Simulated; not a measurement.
System: interstitial Li in zinc-blende AlP (charge state +1). All values below come from PBE, PAW (plane waves to 420 eV).

Settings: 64 host sites, the relaxed PBE lattice, a 2×2×2 k-point mesh shifted by half a step, smearing 0.01 eV, spin-restricted, no image-charge correction. Energies are static. The charge state is imposed; whether it is stable for some Fermi level was not computed. Sites that were not tried may lie lower.

Barriers: single points on a 3×3×3 k-point mesh shifted by half a step at the bands' geometries.

The step: one Li atom jumps by itself. Atoms about the jump, Cartesian Å from the middle of the jump, before and after:

```tsv
atom	x0	y0	z0	x1	y1	z1
Li1	-0.69	-0.69	0.69	0.69	0.69	-0.69
P2	0.70	-2.07	-0.70	0.69	-2.03	-0.69
P3	-2.07	0.70	-0.70	-2.03	0.69	-0.69
P4	0.70	0.70	2.07	0.69	0.69	2.03
Al5	-0.69	-0.69	-2.13	-0.78	-0.78	-2.16
Al6	2.13	-0.69	0.69	2.16	-0.78	0.78
Al7	-0.69	2.13	0.69	-0.78	2.16	0.78
Al8	2.07	2.07	-2.07	2.16	2.16	-2.15
P9	3.45	0.70	-0.70	3.41	0.69	-0.69
P10	0.70	3.45	-0.70	0.69	3.41	-0.69
P11	0.70	0.70	-3.45	0.69	0.69	-3.41
```

### Question
Give the saddle-point geometry and the barrier.

### Answer

| atom | x | y | z |
|---|---|---|---|
| Li1 | 0.07 | 0.08 | -0.07 |
| P2 | 0.71 | -2.06 | -0.71 |
| P3 | -2.07 | 0.72 | -0.71 |
| P4 | 0.71 | 0.72 | 2.07 |
| Al5 | -0.76 | -0.75 | -2.23 |
| Al6 | 2.23 | -0.76 | 0.76 |
| Al7 | -0.76 | 2.24 | 0.76 |
| Al8 | 2.05 | 2.06 | -2.05 |
| P9 | 3.45 | 0.69 | -0.68 |
| P10 | 0.68 | 3.46 | -0.68 |
| P11 | 0.68 | 0.69 | -3.45 |
It lies 0.75 eV above the start and 0.36 eV above the end. The saddle point's order was not checked, and it lies on a symmetry element of the cell, where a band can be held.
